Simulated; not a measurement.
By hand: energy of configuration A over configuration B

Subject: the energy of configuration A over configuration B. The value is E(A) − E(B).

A: a supercell of 96 sites of AlN (wurtzite, P6₃mc) with one empty N site amid 4 Al; B on an Al site (3 N at 1.54 Å); B on an Al site (3 N at 1.47–1.57 Å); B on an Al site (3 N at 1.46–1.57 Å); B on an Al site (3 N at 1.47–1.58 Å); N off the lattice sites (1 N at 1.48 Å and 1 B at 1.49 Å and 1 Al at 1.93 Å) and more; the closest two of these centres are 1.5 Å apart, the farthest 8.0 Å; spin state with PBE: run without spin.

B: a supercell of 96 sites of AlN (wurtzite, P6₃mc) with B on an Al site (4 N at 1.55–1.74 Å); B on an Al site (3 N at 1.50–1.58 Å); B on an Al site (3 N at 1.49–1.60 Å); B on an Al site (3 N at 1.55 Å) and more; the closest two of these centres are 3.1 Å apart, the farthest 7.5 Å; spin state with PBE: run without spin.

The program with PAW potentials; structures come from PBE relaxations, nuclei static, no net charge. The program runs with its default PAW set. Other levels take these structures. The lattices are those relaxed with PBE, so at other levels the solids can be strained, which adds to the spread. Larger cells are relaxed from a start prepared with the learned potential CHGNet, on a coarser mesh till forces fall under 0.03 eV/Å, which some starts already meet. A dispersion term (D3(BJ), or D4 for r2SCAN) was computed beside these levels and is taken off wherever the name lacks it. The PAW files were made for PBE and serve at the other functionals too. Space groups of crystals are read within 0.01 Å.

Total energies of the cells in eV, at zero smearing width. They compare only within one column; the weights balance every element.

```csv
cell,atoms,weight,r2SCAN,LDA
A: AlN:5 B_Al + N_i + V_N,96,+1,-42627.79039,-40877.92207
B: AlN:5 B_Al,96,−1,-42633.15587,-40882.71617
```

r2SCAN: (-42627.79039) − (-42633.15587) = 5.365 eV.

LDA: (-40877.92207) − (-40882.71617) = 4.794 eV.
